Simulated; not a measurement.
Base system: Li in the bcc (W type) structure (space group Im-3m, No. 229; a = 3.435 Å).

(Cell as relaxed with PBE.)

Levels (PAW): PBE (420 eV, no spin-orbit coupling); r2SCAN (500 eV, no spin-orbit coupling).

Each level relaxes its own structure.

```json
[
 {"quantity": "volume per atom", "PBE": "20.27 Å³", "r2SCAN": "21.03 Å³"},
 {"quantity": "lattice parameter a", "PBE": "3.435 Å", "r2SCAN": "3.477 Å"},
 {"quantity": "band gap", "PBE": "zero", "r2SCAN": "zero"}
]
```

PBE's volume per atom lies 0.76 Å³ below r2SCAN's (3.6 %); PBE's lattice parameter a lies 0.042 Å below r2SCAN's (1.2 %); the two agree on the band gap. Neither level is exact; r2SCAN is the comparison here, not a measurement.

No phonon test of stability was made.
